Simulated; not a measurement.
Base system: CdGeAs$_{2}$ in the chalcopyrite structure (space group I-42d, No. 122; a = 6.048 Å, c = 11.488 Å). Axes: x, y, z lie along a, b, c of the conventional cell.

Computed with PBE, no spin-orbit coupling.

Before the change:

| Property | Result |
|---|---|
| Pressure | -0.01 GPa |

It is then changed as follows: uniaxial strain ε_xx = −2.25 %, all other strain components held at zero, atoms relaxed at fixed cell.

Question: What does the calculation give for the largest internal atomic displacement and pressure after the change?

Answer: The largest internal atomic displacement amounts to 0.012 Å; the pressure (mean of the normal stresses, compression positive) goes up by 1.274 GPa to 1.27 GPa.

No phonon test of stability was made.
